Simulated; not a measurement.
System: cubic perovskite CsCdF3. Method: PBEsol+SOC (plane waves, PAW).

Settings: plane-wave cutoff 520 eV, 8×8×8 k mesh, Fermi–Dirac smearing 0.01 eV, PAW data made under PBE.

Cell (relaxed at this level):

```
CELL_PARAMETERS angstrom
      4.46124     0.00000     0.00000
      0.00000     4.46124     0.00000
      0.00000     0.00000     4.46124
ATOMIC_POSITIONS crystal
  Cs 0.00000 0.00000 0.00000
  Cd 0.50000 0.50000 0.50000
  F  0.50000 0.00000 0.50000
  F  0.00000 0.50000 0.50000
  F  0.50000 0.50000 0.00000
```

Task: Give the computed bulk modulus B0, band gap, smallest direct gap on the k points sampled and pressure derivative B′ of the bulk modulus.

Result: 
bulk modulus B0: 62.5 GPa
band gap: 3.22 eV (indirect)
smallest direct gap on the k points sampled: 4.33 eV
pressure derivative B′ of the bulk modulus: 5.0

Note: the relaxation could not lower the start's symmetry, so the cell can be a saddle point above a distorted one.

Computed values are for the static lattice.

The program is a quantum-chemistry and plane-wave code.
